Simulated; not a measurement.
Terminations of the (210) face of antifluorite Mg2Si against the chemical potential of Si. Δμ(Si) runs from -0.48 eV (Mg-rich) to 0 (Si-rich), a span set by the bulk's formation energy; reservoirs: hcp Mg, silicon. Values are surface energies in J/m², without vibrational terms. Labels give the top and bottom planes; other terminations than these are not in the comparison.

Level of theory: PBE (plane waves to 420 eV, PAW).

| Δμ(Si) (eV) | Si / Si (excess 1 Si) | 2 Mg / 2 Mg (excess 2 Mg) |
|---|---|---|
| -0.48 | 1.42 | 0.94 |
| -0.38 | 1.41 | 0.96 |
| -0.29 | 1.39 | 0.97 |
| -0.19 | 1.37 | 0.99 |
| -0.10 | 1.36 | 1.01 |
| 0.00 | 1.34 | 1.02 |
